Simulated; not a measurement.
Functionals compared on the (111) surface of TiAl3 in its 1x1 cell (cut with top plane 2 Al, bottom plane 2 Al), outermost plane spacing 0.65 Å in the ideal cut (one of several cuts of this face), with 2 Al a cell over the bulk's ratio, in the program (plane waves, PAW). The structure was relaxed with PBE; the other rows are single points on it. Cutoff 420 eV (500 eV for r2SCAN).

Set-up: 34 atoms, Al26Ti8, 10.4 Å thick at the start (thin: gaps and levels are the slab's own); mesh 7x4x1; 0.1 eV smearing; dipole correction on; all atoms relaxed; held to the part of the start's symmetry that mesh and held atoms allow; no spin, no spin-orbit, no U. These notes are the PBE run's.

| functional | work function of the top face (eV) | rough cost of the single point |
|---|---|---|
| PBE | 4.15 | – |
| LDA | 4.33 | very roughly 2.2 core-minutes |
| PBEsol | 4.21 | roughly 2.1 core-minutes |
| RPBE | 4.07 | about 2.1 core-minutes (a rough figure) |
| r2SCAN | [?] | about 4 core-minutes (a rough figure) |

Question: What belongs in the gaps?

Answer: 
- r2SCAN, work function of the top face (eV): 4.21

The program is a first-principles code.
